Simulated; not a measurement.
This concerns the energy of the reaction as written. Reaction: cell B + 3/2 O2 (gas) → cell A. A negative value means that the right-hand side lies lower.

Cell A: a periodic stack of composition Zn18Pt16O21, 10.68 g/cm³, strained in plane, with a, b and their angle held at those of ZnO (wurtzite, P6₃mc); metallic (partly filled levels) with PBE; spin state with PBE: run without spin, k-point mesh 8×8×2.
```
CELL_PARAMETERS angstrom
      5.63730     0.00000     0.00000
      2.81865     4.88204     0.00000
      0.00000     0.00000    26.18243
ATOMIC_POSITIONS crystal
  Pt 0.48910 0.99728 0.99658
  Pt 0.83195 0.32862 0.07909
  Pt 0.16215 0.66414 0.16461
  Pt 0.52495 0.99711 0.25288
  Pt 0.51362 0.48910 0.99658
  Pt 0.83943 0.83195 0.07909
  Pt 0.17370 0.16215 0.16461
  Pt 0.47794 0.52495 0.25288
  Pt 0.00000 0.00000 0.96770
  Pt 0.33333 0.33333 0.08131
  Pt 0.66667 0.66667 0.16605
  Pt 0.00000 0.00000 0.24638
  Pt 0.99728 0.51362 0.99658
  Pt 0.32862 0.83943 0.07909
  Pt 0.66414 0.17370 0.16461
  Pt 0.99711 0.47794 0.25288
  Zn 0.33834 0.66155 0.85658
  Zn 0.66716 0.33294 0.75631
  O  0.34758 0.65113 0.33287
  O  0.66934 0.33107 0.83230
  Zn 0.33580 0.66404 0.45512
  Zn 0.68010 0.32069 0.35474
  O  0.33392 0.66604 0.53103
  O  0.66988 0.33031 0.43074
  Zn 0.33349 0.66648 0.65591
  Zn 0.66718 0.33285 0.55551
  O  0.33364 0.66628 0.73189
  O  0.66685 0.33317 0.63146
  O  0.31797 0.67402 0.93077
  Zn 0.00010 0.33834 0.85658
  Zn 0.33294 0.99990 0.75631
  O  0.00128 0.34758 0.33287
  O  0.33107 0.99959 0.83230
  Zn 0.00015 0.33580 0.45512
  Zn 0.32069 0.99920 0.35474
  O  0.00004 0.33392 0.53103
  O  0.33031 0.99981 0.43074
  Zn 0.00003 0.33349 0.65591
  Zn 0.33285 0.99997 0.55551
  O  0.00009 0.33364 0.73189
  O  0.33317 0.99998 0.63146
  O  0.00800 0.31797 0.93077
  Zn 0.66155 0.00010 0.85658
  Zn 0.99990 0.66716 0.75631
  O  0.65113 0.00128 0.33287
  O  0.99959 0.66934 0.83230
  Zn 0.66404 0.00015 0.45512
  Zn 0.99920 0.68010 0.35474
  O  0.66604 0.00004 0.53103
  O  0.99981 0.66988 0.43074
  Zn 0.66648 0.00003 0.65591
  Zn 0.99997 0.66718 0.55551
  O  0.66628 0.00009 0.73189
  O  0.99998 0.66685 0.63146
  O  0.67402 0.00800 0.93077
```

Cell B: a periodic stack of composition Zn18Pt16O18, 11.05 g/cm³, strained in plane, with a, b and their angle held at those of ZnO (wurtzite, P6₃mc); metallic (partly filled levels) with PBE; spin state with PBE: run without spin, k-point mesh 8×8×2.
```yaml
crystal:
  lattice:
    - [5.63730, 0.00000, 0.00000]
    - [2.81865, 4.88204, 0.00000]
    - [0.00000, 0.00000, 25.04331]
  atoms:
    - { symbol: Pt, position: [0.49886, 0.00025, 0.00594] }
    - { symbol: Pt, position: [0.83693, 0.33163, 0.09593] }
    - { symbol: Pt, position: [0.15925, 0.66280, 0.18481] }
    - { symbol: Pt, position: [0.51866, 0.99964, 0.27633] }
    - { symbol: Pt, position: [0.50089, 0.49886, 0.00594] }
    - { symbol: Pt, position: [0.83144, 0.83693, 0.09593] }
    - { symbol: Pt, position: [0.17796, 0.15925, 0.18481] }
    - { symbol: Pt, position: [0.48169, 0.51866, 0.27633] }
    - { symbol: Pt, position: [0.00000, 0.00000, 0.00094] }
    - { symbol: Pt, position: [0.33333, 0.33333, 0.09683] }
    - { symbol: Pt, position: [0.66667, 0.66667, 0.18561] }
    - { symbol: Pt, position: [0.00000, 0.00000, 0.26985] }
    - { symbol: Pt, position: [0.00025, 0.50089, 0.00594] }
    - { symbol: Pt, position: [0.33163, 0.83144, 0.09593] }
    - { symbol: Pt, position: [0.66280, 0.17796, 0.18481] }
    - { symbol: Pt, position: [0.99964, 0.48169, 0.27633] }
    - { symbol: Zn, position: [0.32455, 0.67526, 0.91102] }
    - { symbol: Zn, position: [0.66560, 0.33445, 0.80358] }
    - { symbol: O, position: [0.34694, 0.65289, 0.35985] }
    - { symbol: O, position: [0.66237, 0.33783, 0.88253] }
    - { symbol: Zn, position: [0.33564, 0.66433, 0.48822] }
    - { symbol: Zn, position: [0.67861, 0.32145, 0.38315] }
    - { symbol: O, position: [0.33385, 0.66614, 0.56734] }
    - { symbol: O, position: [0.66957, 0.33046, 0.46238] }
    - { symbol: Zn, position: [0.33322, 0.66678, 0.69844] }
    - { symbol: Zn, position: [0.66707, 0.33293, 0.59333] }
    - { symbol: O, position: [0.33252, 0.66744, 0.77761] }
    - { symbol: O, position: [0.66662, 0.33338, 0.67247] }
    - { symbol: Zn, position: [0.00019, 0.32455, 0.91102] }
    - { symbol: Zn, position: [0.33445, 0.99995, 0.80358] }
    - { symbol: O, position: [0.00017, 0.34694, 0.35985] }
    - { symbol: O, position: [0.33783, 0.99980, 0.88253] }
    - { symbol: Zn, position: [0.00002, 0.33564, 0.48822] }
    - { symbol: Zn, position: [0.32145, 0.99994, 0.38315] }
    - { symbol: O, position: [0.00001, 0.33385, 0.56734] }
    - { symbol: O, position: [0.33046, 0.99997, 0.46238] }
    - { symbol: Zn, position: [0.00001, 0.33322, 0.69844] }
    - { symbol: Zn, position: [0.33293, 0.00000, 0.59333] }
    - { symbol: O, position: [0.00004, 0.33252, 0.77761] }
    - { symbol: O, position: [0.33338, 0.99999, 0.67247] }
    - { symbol: Zn, position: [0.67526, 0.00019, 0.91102] }
    - { symbol: Zn, position: [0.99995, 0.66560, 0.80358] }
    - { symbol: O, position: [0.65289, 0.00017, 0.35985] }
    - { symbol: O, position: [0.99980, 0.66237, 0.88253] }
    - { symbol: Zn, position: [0.66433, 0.00002, 0.48822] }
    - { symbol: Zn, position: [0.99994, 0.67861, 0.38315] }
    - { symbol: O, position: [0.66614, 0.00001, 0.56734] }
    - { symbol: O, position: [0.99997, 0.66957, 0.46238] }
    - { symbol: Zn, position: [0.66678, 0.00001, 0.69844] }
    - { symbol: Zn, position: [0.00000, 0.66707, 0.59333] }
    - { symbol: O, position: [0.66744, 0.00004, 0.77761] }
    - { symbol: O, position: [0.99999, 0.66662, 0.67247] }
```

Reference: an isolated O2 molecule (triplet) in a box of 11 × 11 × 13 Å.

All numbers come from an electronic-structure code, plane waves with PAW, the program's default PAW set, cutoff 420 eV, 500 eV for r2SCAN. The structures are at rest with PBE+D3(BJ), within the held lattices; other levels are single points on them. Neutral cells; Fermi-Dirac smearing of at most 0.10 eV in the solids, energies taken to zero width. The lattices are those relaxed with PBE+D3(BJ) or held as stated, so at other levels the solids can be strained, which adds to the spread. Larger cells are relaxed from a start prepared with the learned potential CHGNet, on a coarser mesh till forces fall under 0.03 eV/Å, which some starts already meet. A dispersion term (D3(BJ), or D4 for r2SCAN) was computed beside these levels and is taken off wherever the name lacks it. The PAW files were made for PBE and serve at the other functionals too. Space groups of crystals are read within 0.01 Å. No zero-point or thermal terms. Cells are local rest points, mostly with their start's symmetry. The runs are scalar-relativistic, without spin-orbit coupling. Values are for these cell sizes. Cell A has symmetry P3 within 0.02 Å and got no random move, so less symmetric positions, which may lie lower, weren't tried. Cell B has symmetry P3 within 0.02 Å and got no random move, so less symmetric positions, which may lie lower, weren't tried.

Question: What is the computed value (PBE)?

Answer: -0.92 eV, for cell B + 3/2 O2 (gas) → cell A.

Question: What do the other levels give, and how wide is the spread?

Answer: 
```tsv
Functional	value (eV)	less PBE
PBE+D3(BJ)	-0.86	0.06
r2SCAN	-1.48	-0.56
r2SCAN+D4	-1.57	-0.65
```

The levels shown span 0.71 eV, from r2SCAN+D4 (-1.57) to PBE+D3(BJ) (-0.86).
